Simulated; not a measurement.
# Hypothetical rock salt GaAs, point defects

Consider a 16-atom supercell of GaAs in the rock salt structure (space group Fm-3m, No. 225; a = 5.3035 Å; a hypothetical phase, not in the database extracts checked) at its relaxed geometry.

One neutral defect a cell, atoms relaxed at fixed cell from starts with random shifts of about 0.02 Å. Single atoms can start further off than that, so displacements of 0.03 Å or less can be left over from the start.

Method: PBEsol (PAW; 420 eV plane waves; spin-orbit coupling left out).

| variant | pressure | largest displacement of a host atom from its site in the perfect cell |
|---|---|---|
| perfect supercell | 0.0 GPa | – |
| As on a Ga site (antisite) | 0.5 GPa | 0.01 Å |
| Zn on a Ga site | -0.6 GPa | 0.03 Å |
| Ga on a As site (antisite) | (withheld) | (withheld) |

Q: Complete the table.

A: 
- Ga on a As site (antisite), pressure: 0.6 GPa
- Ga on a As site (antisite), largest displacement of a host atom from its site in the perfect cell: 0.09 Å

In so small a cell the defect repeats every few ångströms: this is an ordered compound, not a dilute defect. The final runs are not spin-polarised.
